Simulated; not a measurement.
CdTe (F-43m) under biaxial stress in (111) (compression positive): electron conductivity mass by r2SCAN with spin-orbit coupling, rigid bands (plane waves, PAW). The unloaded cell, whose axes the loads refer to:

```xyz
2
Lattice="0.0000 3.2446 3.2446 3.2446 0.0000 3.2446 3.2446 3.2446 0.0000" Properties=species:S:1:pos:R:3 pbc="T T T"
Cd     0.0000     0.0000     0.0000
Te     1.6223     1.6223     1.6223
```

```json
[
 {"biaxial stress in (111) (compression positive) (GPa)": "-2", "volume per atom (Å³)": "35.35", "electron conductivity mass (mₑ)": "0.0970"},
 {"biaxial stress in (111) (compression positive) (GPa)": "-1", "volume per atom (Å³)": "34.73", "electron conductivity mass (mₑ)": "0.0970"},
 {"biaxial stress in (111) (compression positive) (GPa)": "-0.5", "volume per atom (Å³)": "34.44", "electron conductivity mass (mₑ)": "0.0979"},
 {"biaxial stress in (111) (compression positive) (GPa)": "0", "volume per atom (Å³)": "34.16", "electron conductivity mass (mₑ)": "0.0990"},
 {"biaxial stress in (111) (compression positive) (GPa)": "0.5", "volume per atom (Å³)": "33.89", "electron conductivity mass (mₑ)": "0.100"},
 {"biaxial stress in (111) (compression positive) (GPa)": "1", "volume per atom (Å³)": "33.62", "electron conductivity mass (mₑ)": "0.101"},
 {"biaxial stress in (111) (compression positive) (GPa)": "1.5", "volume per atom (Å³)": "33.36", "electron conductivity mass (mₑ)": "?"}
]
```

Task: Fit a straight line to ln(electron conductivity mass) against the load over the rows given, and predict the row at 1.5 GPa.

Result: The means are x̄ = -0.333 GPa and ȳ = -2.3163; Σ(x − x̄)(y − ȳ) = 0.08453 and Σ(x − x̄)² = 5.833, so the slope is 1.45 % per GPa, and the rows given lie within 0.74 % of the line. At 1.5 GPa the line gives 0.101 mₑ; the calculation gives 0.103 mₑ, 1.7 % from it.

Masses are for dilute carriers at 300 K, harmonic means over directions unless an axis is named. Stresses and pressures are the targets of the relaxation. The structure type is held at every load. Geometry: cell and atoms relaxed with PBEsol.
